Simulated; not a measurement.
# What uniaxial strain ε_zz = +3.00 % does to HfO2

Base system: HfO2 in the fluorite structure (space group Fm-3m, No. 225; a = 5.098 Å). Axes: x, y, z lie along the cube axes.

It is then changed as follows: uniaxial strain ε_zz = +3.00 %, all other strain components held at zero, atoms relaxed at fixed cell.

Level of theory: PBE/PAW, no spin-orbit coupling. k-mesh 11×11×11 (Γ-centred); smearing 0.05 eV (Fermi–Dirac).

| quantity | base | changed | shift |
|---|---|---|---|
| volume per atom | 11.04 Å³ | 11.37 Å³ | +0.33 Å³ |
| space group | Fm-3m (No. 225) | I4/mmm (No. 139) | – |
| shortest interatomic distance | 2.207 Å | 2.230 Å | +0.0223 Å |
| energy relative to the base (free energy F) | 0 meV/atom | +16 meV/atom | +16 meV/atom |
| pressure (mean of the normal stresses, compression positive) | 0.00 GPa | -6.79 GPa | -6.798 GPa |
| band gap | 3.75 eV | 3.48 eV | -0.27 eV |
| gap character | – | indirect, X → Γ | – |
| smallest direct gap | 3.75 eV | 3.53 eV | -0.22 eV |
| electron mass | 1.2 mₑ along k, 0.74 mₑ across (at X) | 0.43 mₑ along z, 1.2 mₑ across (at Γ) | – |
| stress (xx, yy, zz, yz, xz, xy; compression positive) | – | (-2.49, -2.49, -15.39, 0.00, 0.00, 0.00) GPa | – |

Cost of the whole job for the changed cell (relaxation, final SCF and bands): very roughly 17 core-seconds.

Spin-orbit coupling, missing from the scalar runs, can matter with Hf. Masses are band curvatures over ±0.01 Å⁻¹ around the edge. Along k means along the line from Γ to the band edge. No phonon test of stability was made. This is not the structure that HfO2 has at room temperature and ambient pressure. k-point labels follow each cell's own Brillouin zone.
